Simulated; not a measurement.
Start of a relaxation of Pb(Se,Te) alloy cell Pb2SeTe (rock salt start), prepared with a machine-learned potential:

```
CELL_PARAMETERS angstrom
      0.00161     6.45402     6.42727
      6.45768     0.00208     6.42680
      6.46052     6.45638    -0.00075
ATOMIC_POSITIONS crystal
  Pb 0.00836 0.00819 0.99219
  Pb 0.01622 0.01366 0.48662
  Pb 0.00370 0.49452 0.03963
  Pb 0.00605 0.48937 0.54510
  Pb 0.49625 0.99971 0.98329
  Pb 0.49218 0.00687 0.48420
  Pb 0.52029 0.52010 0.97826
  Pb 0.52098 0.52386 0.47542
  Se 0.24262 0.23809 0.25683
  Se 0.24261 0.23409 0.75751
  Te 0.24173 0.74337 0.25497
  Te 0.24468 0.74289 0.75514
  Te 0.74525 0.24373 0.25262
  Te 0.74216 0.24351 0.75233
  Se 0.73716 0.75083 0.23779
  Se 0.73831 0.74474 0.74357
```

Level of theory: PBE (plane waves to 420 eV, PAW). Spin–orbit coupling is left out. Its k-point mesh 4×4×4, Fermi–Dirac width 0.01 eV.

Held fixed: nothing of the cell; free forces relaxed under 0.03 eV/Å.

Q: What does it relax into, and how much energy is released?

A: The energy falls by 0.215 eV, and the end is labelled P1. That label rests on tiny leftover displacements: a mirror that swaps the first two cell vectors holds almost exactly. The atoms also nearly repeat after half of the third cell vector, which makes the true cell smaller. The start showed neither.

```
CELL_PARAMETERS angstrom
      0.08431     6.47306     6.51228
      6.47145     0.08502     6.51160
      6.49835     6.49930     0.05838
ATOMIC_POSITIONS crystal
  Pb 0.01427 0.01428 0.98167
  Pb 0.01438 0.01435 0.48171
  Pb 0.99913 0.49843 0.02365
  Pb 0.99912 0.49841 0.52347
  Pb 0.49898 0.99872 0.02259
  Pb 0.49895 0.99875 0.52251
  Pb 0.51452 0.51453 0.98152
  Pb 0.51460 0.51468 0.48128
  Se 0.24249 0.24201 0.24594
  Se 0.24233 0.24204 0.74565
  Te 0.24387 0.74393 0.24868
  Te 0.24389 0.74386 0.74872
  Te 0.74387 0.24401 0.24863
  Te 0.74385 0.24408 0.74857
  Se 0.74206 0.74286 0.24536
  Se 0.74222 0.74256 0.74550
```
